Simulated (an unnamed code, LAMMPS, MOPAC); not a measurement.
## CsCl-type CsCl: properties by level of theory

Reference values: elastic constant C11 36.4 GPa (measured, temperature not stated, no zero-point or thermal correction; as tabulated in Liu et al. (2023), arXiv:2002.00005); elastic constant C44 8 GPa (measured, temperature not stated, not corrected to a static lattice; as tabulated in Liu et al. (2023), arXiv:2002.00005).

| level (code) | elastic constant C11 (GPa) | elastic constant C44 (GPa) |
|---|---|---|
| ionic model joung2008 (rigid ions, set for SPC/E water, LAMMPS) | 63.4 | 9.33 |
| PM6 semi-empirical Hartree-Fock (MOPAC) | 116 | 13.6 |
| r²SCAN (unnamed code) | 37.0 | [?] |
| PBE0 (unnamed code) | [?] | [?] |

### Question
Fill in the missing entries.

### Answer

- r²SCAN (unnamed code), elastic constant C44 (GPa): 8.99
- PBE0 (unnamed code), elastic constant C11 (GPa): 34.5
- PBE0 (unnamed code), elastic constant C44 (GPa): 6.06

Differences from the reference values (errors of the level alone only where the reference is corrected to a static lattice):

```csv
level,elastic constant C11 (%),elastic constant C44 (%)
ionic model joung2008,+74,+16.6
PM6 semi-empirical Hartree-Fock (MOPAC),+219,+70
r²SCAN,+1.6,+12.4
PBE0,-5.2,-24
```

Nearest: elastic constant C11, not ranked (reference at room or unstated temperature); elastic constant C44, not ranked (reference at room or unstated temperature). Empirical potentials aren't ranked on values they can be fitted to.

Empirical potentials (ionic model joung2008) are fitted to chosen data: where that held the value shown, agreement is built in, and what lay outside the fit can be far off.

Caveats: the method was fitted mainly to molecules (PM6 semi-empirical Hartree-Fock (MOPAC)); the run uses a supercell at the zone centre in place of a k mesh (PM6 semi-empirical Hartree-Fock (MOPAC)). The unnamed code's density-functional and Hartree–Fock values are scalar-relativistic unless marked +SOC, with PAW data made under PBE.

Unless a cell is named, each level is at its own relaxed cell (ionic model joung2008 29.91, PM6 semi-empirical Hartree-Fock (MOPAC) 37.02, r²SCAN 35.48, PBE0 36.23 Å³/atom).

Differences are worked out from the printed values.
